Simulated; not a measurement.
L1₀ (CuAu-type) CuAu, treated with LDA (plane waves, PAW).

Numerical settings: plane-wave cutoff 520 eV, 24×24×18 k mesh (along the axes of the cell as run), Fermi–Dirac smearing of a width set by the program, no spin polarisation, scalar-relativistic PAW data made under PBE.

Computed at the level's own relaxed cell. The elastic constants refer to the axes of the primitive tetragonal cell, whose in-plane axes lie along the basal-face diagonals of the usual face-centred L1₀ cell.

Task: Give the computed elastic constant C33, elastic constant C44, elastic constant C66, Voigt–Reuss–Hill bulk modulus, elastic constant C11, elastic constant C12 and elastic constant C13.

Result: 
elastic constant C33: 203 GPa
elastic constant C44: 76.3 GPa
elastic constant C66: 43.8 GPa
Voigt–Reuss–Hill bulk modulus: 191 GPa
elastic constant C11: 227 GPa
elastic constant C12: 172 GPa
elastic constant C13: 180 GPa

Elastic constants are with the ions relaxed.

Spin–orbit coupling is not included; it can shift volumes and moduli of such heavy elements.
